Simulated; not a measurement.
A computed series for Mg2Sn: response to strain

Start from Mg₂Sn (space group Fm-3m, No. 225; a = 6.818 Å; relaxed with 0.1 eV smearing). Axes: x, y, z lie along the cube axes.

Strains are applied to the cell and any free atomic positions relax; under biaxial strain the out-of-plane vector relaxes too.

Calculations: DFT with PBE, PAW potentials and a 420 eV plane-wave cutoff, no SOC.

```tsv
biaxial strain, plane normal [111], relaxed out of plane (%)	out-of-plane strain (%)
-2.5	1.35
-2.08	1.11
-1.67	?
-1.25	0.66
-0.83	0.44
-0.42	0.23
0	0.00
```

Task: Fit ε⊥ = −νε + γε² (strains in %) to the rows shown and predict the withheld row.

Result: Least squares on the printed values gives ν = 0.52 (the biaxial Poisson response) and γ = 0.006 (largest residual 0.01 %); this predicts 0.89 %, and the run gives 0.89 %, in agreement.

Whether these cells are dynamically stable was not tested.
